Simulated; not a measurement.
## Antifluorite Li2Te

All values below come from RPBE (plane waves, PAW).

Numerical settings: plane-wave cutoff 520 eV, 10×10×10 k mesh, Fermi–Dirac smearing 0.01 eV, scalar-relativistic PAW data made under PBE.

Cell (measured lattice):

Li$_{2}$Te is taken in the cubic space group Fm-3m (No. 225), the anti-fluorite structure, Pearson symbol cF12. Lattice parameters: a = 6.517 Å, b = 6.517 Å, c = 6.517 Å, α = 90.00°, β = 90.00°, γ = 90.00°. Li on 8c has 4 Te at 2.822 Å (tetrahedral). Te on 4a sees 8 Li at 2.822 Å (cubic). (Neighbours: up to the widest gap in distance over summed covalent radii, below 1.35, at either atom; cation-cation and far metal-metal contacts left out.)
(The calculation used a cell of 3 atoms; values per cell refer to that cell.)

For antifluorite Li2Te, the band gap is 2.64 eV. The smallest direct gap on the k points sampled is 3.30 eV.

Note: cell and atoms aren't relaxed at this level (pressure 1.0 GPa).

Spin–orbit coupling is not included; with these elements it can move the gap by several tenths of an eV or more.

The computed numbers hold no vibrational or temperature effects.

Cost on a shared machine: about 6 core-seconds (a rough figure).

The program is an electronic-structure code.
